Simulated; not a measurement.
Consider this model of molten Si₄₈Ge₂₄. The frame is taken from the liquid, at a set temperature of 1700 K (mean kinetic temperature of the stretch 1883 K), run with the CHGNet potential and a short-range wall. The volume is set by the preparation, not predicted. It is a model cell: composition and starting density were chosen by hand, and all elements were melted together. Levels lie close to the Fermi energy in this frame, and no moments were tried. The stretch lasted under a few ps.

```
CELL_PARAMETERS angstrom
     11.73665     0.00000     0.00000
      0.00000    11.73665     0.00000
      0.00000     0.00000    11.73665
ATOMIC_POSITIONS crystal
  Si 0.35667 0.51353 0.25251
  Si 0.16524 0.68430 0.40497
  Si 0.68536 0.04835 0.03071
  Si 0.34829 0.63324 0.47204
  Si 0.10559 0.80544 0.19416
  Si 0.34979 0.06077 0.33458
  Si 0.02954 0.94213 0.31839
  Si 0.99471 0.64834 0.32649
  Si 0.61820 0.88356 0.91146
  Si 0.43802 0.66871 0.67693
  Si 0.04084 0.48376 0.50563
  Si 0.68841 0.28350 0.35709
  Si 0.76782 0.48776 0.18458
  Si 0.41703 0.42030 0.45119
  Si 0.50662 0.12721 0.04775
  Si 0.47697 0.91808 0.65134
  Si 0.24870 0.89154 0.33427
  Si 0.85354 0.38029 0.55594
  Si 0.87997 0.74160 0.46238
  Si 0.42164 0.14395 0.85955
  Si 0.03145 0.69346 0.57431
  Si 0.75392 0.75000 0.95451
  Si 0.17750 0.37220 0.21426
  Si 0.95380 0.08406 0.09803
  Si 0.20015 0.46780 0.39610
  Si 0.59746 0.67495 0.86437
  Si 0.85578 0.89435 0.12242
  Si 0.39312 0.76373 0.26509
  Si 0.48687 0.29411 0.63958
  Si 0.38089 0.27870 0.09577
  Si 0.88988 0.95923 0.48521
  Si 0.10244 0.12251 0.25744
  Si 0.79772 0.10175 0.34852
  Si 0.34152 0.65605 0.08140
  Si 0.20533 0.92967 0.04645
  Si 0.63603 0.40096 0.83561
  Si 0.57849 0.09950 0.25706
  Si 0.66391 0.46029 0.52432
  Si 0.48630 0.32689 0.28964
  Si 0.79386 0.93653 0.87698
  Si 0.58051 0.50507 0.29751
  Si 0.92024 0.43146 0.34132
  Si 0.05549 0.67849 0.79496
  Si 0.76879 0.19595 0.15081
  Si 0.09613 0.08932 0.80654
  Si 0.50096 0.75209 0.49646
  Si 0.05925 0.04746 0.60998
  Si 0.95480 0.24302 0.31300
  Ge 0.66404 0.36626 0.04147
  Ge 0.72991 0.92572 0.67189
  Ge 0.30089 0.17221 0.51764
  Ge 0.27345 0.96938 0.59418
  Ge 0.17549 0.55821 0.94102
  Ge 0.09840 0.18637 0.45793
  Ge 0.53996 0.98692 0.42898
  Ge 0.95448 0.70605 0.99193
  Ge 0.34336 0.39945 0.91704
  Ge 0.70128 0.66102 0.41338
  Ge 0.87708 0.39778 0.79165
  Ge 0.90300 0.18403 0.59823
  Ge 0.65142 0.18161 0.76079
  Ge 0.22107 0.13375 0.06838
  Ge 0.80892 0.12615 0.87127
  Ge 0.39029 0.96779 0.91772
  Ge 0.08709 0.87539 0.85877
  Ge 0.25109 0.18633 0.73745
  Ge 0.84345 0.61480 0.78952
  Ge 0.47735 0.85795 0.07478
  Ge 0.99482 0.24036 0.95303
  Ge 0.54003 0.48865 0.67737
  Ge 0.54235 0.62948 0.07265
  Ge 0.04558 0.50976 0.12509
```

All values below come from PBE, scalar-relativistic without spin-orbit coupling (plane waves to 420 eV, PAW). Sampling: one k-point at (1/4, 1/4, 1/4); Fermi-Dirac width 0.1 eV; no spin polarisation. One k-point is coarse where levels lie close to the Fermi energy, as here: forces can move by some tenths of an eV/Å on a denser mesh.

Problem. What static pressure (without the ions' kinetic part) does the frame have on this sampling and cutoff?

Solution. -2.14 GPa

Problem. What forces act on the atoms?

Solution. 
```csv
atom,Fx,Fy,Fz
Si1,0.10,0.71,-0.43
Si2,1.21,0.72,1.08
Si3,0.70,-0.50,0.64
Si4,0.12,-1.21,-0.13
Si5,0.15,-0.05,-0.47
Si6,0.73,0.52,0.26
Si7,-0.34,0.16,0.25
Si8,-0.70,-0.82,-1.45
Si9,-2.95,-0.10,-0.58
Si10,0.03,0.52,0.37
Si11,-1.34,0.73,0.69
Si12,0.03,0.32,-0.10
Si13,0.02,0.10,0.69
Si14,-1.18,0.51,0.92
Si15,-0.49,0.00,0.31
Si16,0.92,-0.73,-0.45
Si17,-0.72,-0.79,0.30
Si18,0.18,0.52,0.03
Si19,-0.22,1.39,0.25
Si20,0.83,2.67,-1.47
Si21,0.82,-1.18,0.47
Si22,1.25,-0.74,0.90
Si23,0.32,-0.07,0.27
Si24,-0.29,0.02,0.43
Si25,1.07,-0.95,-0.49
Si26,-1.22,-0.52,-0.61
Si27,0.02,0.74,-0.14
Si28,-0.14,-0.35,0.00
Si29,-0.36,-0.79,-0.54
Si30,-0.10,0.84,0.56
Si31,0.39,-0.44,0.03
Si32,0.59,-0.16,-1.23
Si33,0.31,0.22,0.37
Si34,-1.32,-0.23,0.19
Si35,-0.29,-0.96,-0.60
Si36,1.12,-0.55,0.33
Si37,-0.08,0.61,-0.36
Si38,1.05,-0.24,-1.46
Si39,-0.28,-1.10,-1.16
Si40,2.30,-1.64,-0.81
Si41,0.75,0.52,-0.46
Si42,-0.54,1.03,-0.13
Si43,0.10,0.02,-0.44
Si44,0.10,0.05,0.22
Si45,-1.47,-0.64,0.65
Si46,1.69,1.25,-0.06
Si47,-0.40,-1.02,-0.38
Si48,-0.66,-0.58,0.04
Ge49,-0.19,-0.13,0.30
Ge50,-0.57,0.36,-0.22
Ge51,0.84,0.68,-0.16
Ge52,-0.25,-0.28,-0.12
Ge53,0.49,0.13,0.50
Ge54,0.03,0.72,0.54
Ge55,-0.44,-0.46,0.77
Ge56,0.67,0.13,0.72
Ge57,0.41,-0.28,0.00
Ge58,-1.60,-0.78,0.37
Ge59,-0.75,-0.14,-0.05
Ge60,-0.92,0.06,0.09
Ge61,-1.96,0.69,-1.11
Ge62,-0.37,0.29,0.31
Ge63,1.84,2.07,0.52
Ge64,-0.86,-2.09,0.25
Ge65,0.30,0.51,0.85
Ge66,1.39,0.86,-0.16
Ge67,0.10,0.42,-0.38
Ge68,0.01,-0.36,1.14
Ge69,0.04,-0.59,-0.66
Ge70,-0.55,0.67,0.57
Ge71,1.10,-0.51,-0.38
Ge72,-0.55,0.23,0.03
```
(forces in eV/Å)
